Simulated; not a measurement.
Here is the system:

```
CELL_PARAMETERS angstrom
      4.56143     0.00000     0.07618
     -2.28071     3.95031    -0.03809
      0.12378     0.00000     7.41192
ATOMIC_POSITIONS crystal
  Mg 0.33031 0.66612 0.99965
  Mg 0.66418 0.33388 0.49965
  Te 0.33641 0.66730 0.37635
  Te 0.66910 0.33270 0.87635
```

No spin polarisation.

All numbers come from PBEsol, no spin-orbit coupling. k-mesh 8×8×5 (Γ-centred); smearing 0.05 eV (Fermi–Dirac).

Problem. Predict the valence-band top at Γ, band gap, electron mass and stress.

Solution. 
* **Valence-band top at Γ (three highest levels, from the VBM)**: 0.00, -0.08, -0.14 eV
* **Band gap**: 2.32 eV
* **Electron mass**: 0.15 mₑ along z, 0.17 mₑ across (at Γ)
* **Stress (xx, yy, zz, yz, xz, xy; compression positive)**: (-0.04, -0.01, 0.00, 0.00, -0.33, 0.00) GPa

With Te present, leaving out spin-orbit coupling can change the band edges. The cells carry an imposed strain or load. Effective masses come from finite differences of ±0.01 Å⁻¹. No phonon test of stability was made. The cell was made from MgTe in the wurtzite structure (space group P6_3mc, No. 186) by this change: tensor shear ε_xz = +1.67 %.
